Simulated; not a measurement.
The parent structure is ZrS₂ in the CdI2 type structure (space group P-3m1, No. 164; layered, stacked along the Cartesian z axis).

```
CELL_PARAMETERS angstrom
      3.63482     0.00000     0.00000
     -1.81741     3.14785     0.00000
      0.00000     0.00000     5.71960
ATOMIC_POSITIONS crystal
  Zr 0.00000 0.00000 0.00000
  S  0.33333 0.66667 0.25534
  S  0.66667 0.33333 0.74466
```

Cartesian axes are those of the cell as printed.

All numbers come from DFT with PBE-D3(BJ), PAW potentials and a 420 eV plane-wave cutoff, without spin-orbit coupling.

Base values:

The band gap comes out as 0.66 eV and the gap character comes out as indirect, Γ → L.

The change: uniaxial strain ε_zz = +2.50 %, all other strain components held at zero; the atoms relax in the strained cell.

Task: What does the calculation give for the stress after the change?

Result: The stress (xx, yy, zz, yz, xz, xy; compression positive) comes out as (-0.16, -0.16, -0.92, 0.00, 0.00, 0.00) GPa.

Task: Estimate the effect on the band gap.

Result: The band gap increases by 0.13 eV to 0.79 eV.

Task: Predict the new gap character.

Result: The gap character changes from indirect, Γ → L to indirect, K–Γ (87 % along) → L.

Stability against distortions was not tested.
